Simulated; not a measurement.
# Volume per atom of wurtzite MgSe (model structure) at several levels of theory

No measured value is used here.

```csv
level (code),value (Å³/atom)
LDA,25.30
PBE,26.93
PBEsol,26.15
PBE-D3(BJ),[?]
rVV10,26.88
r²SCAN,[?]
r²SCAN+rVV10,26.04
HSE06,[?]
```

### Question
Fill in the missing entries.

### Answer

- PBE-D3(BJ), value (Å³/atom): 25.86
- r²SCAN, value (Å³/atom): 26.30
- HSE06, value (Å³/atom): 26.38

K meshes differ between the levels. The program's density-functional and Hartree–Fock values are scalar-relativistic unless marked +SOC, with PAW data made under PBE.

A model structure was made by putting elements into a prototype or built by hand; it is no filed structure, need not be a known phase, and can be a saddle point held by its symmetry.
